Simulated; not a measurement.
Results of PBE (plane waves, PAW) for antifluorite Li2Te.

Numerical settings: plane-wave cutoff 520 eV, 10×10×10 k mesh, Fermi–Dirac smearing 0.01 eV, scalar-relativistic PAW data made under PBE.

The cell is scaled about its equilibrium volume:

```tsv
V (Å³/atom)	P (GPa)	direct gap at Γ (eV)	smallest gap on the k mesh (eV)
21.661	1.82	3.393	2.425
22.122	1.15	3.309	2.454
22.583	0.55	3.227	2.481
23.044	0.00	3.149	2.506
23.505	-0.49	3.074	2.529
23.966	-0.94	3.002	2.550
24.426	-1.35	2.933	2.570
```

The fundamental gap (2.51 eV at the equilibrium volume, with added k points) lies elsewhere than Γ–Γ.

Spin–orbit coupling is not included; with these elements it can move the gap by several tenths of an eV or more.
